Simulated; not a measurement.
Starting structure for a constructed model of the (100) surface of fcc Cu, c(2x2) surface alloy, Sb on one Cu site of the top plane (bottom of the slab: a bare face, its two planes held).

```
CELL_PARAMETERS angstrom
      2.56680     2.56680     0.00000
     -2.56680     2.56680     0.00000
      0.00000     0.00000    25.50000
ATOMIC_POSITIONS crystal
  Cu 0.50000 0.00000 0.32165
  Cu 0.00000 0.50000 0.32165
  Cu 0.00000 0.00000 0.39282
  Cu 0.50000 0.50000 0.39282
  Cu 0.50000 0.00000 0.46400
  Cu 0.00000 0.50000 0.46400
  Cu 0.00000 0.00000 0.53518
  Cu 0.50000 0.50000 0.53518
  Cu 0.50000 0.00000 0.60635
  Cu 0.00000 0.50000 0.60635
  Sb 0.00000 0.00000 0.67835
  Cu 0.50000 0.50000 0.67835
```

Computed with PBE (plane waves to 420 eV, PAW).

Model: 12-atom slab, 9.1 Å thick at the start (thin: gaps and levels are the slab's own), 10x10x1 mesh, Fermi-Dirac 0.1 eV, dipole correction, 4 atoms held, the rest relaxed; held to the start's symmetry, so lower structures may exist; no spin, no spin-orbit, no U. Held atoms (counted from 1): 1, 2, 3, 4.

Which atoms move most when this structure relaxes, how far, and what energy is gained?

the energy falls by 0.50 eV. It is one candidate, not shown to be the stable structure of the face. Moves over a fifth of the largest (Å, atoms counted from 1):

```tsv
atom	Δx	Δy	Δz
Sb11	0.00	0.00	0.55
```

Path of the relaxation:

| step | E − E_final (eV) | largest force component (eV/Å) |
|---|---|---|
| 1 | 0.495 | 2.289 |
| 2 | 0.171 | 1.030 |
| 3 | 0.033 | 0.415 |
| 4 | 0.004 | 0.127 |
| 5 | 0.000 | 0.014 |
| 6 | 0.000 | 0.014 |
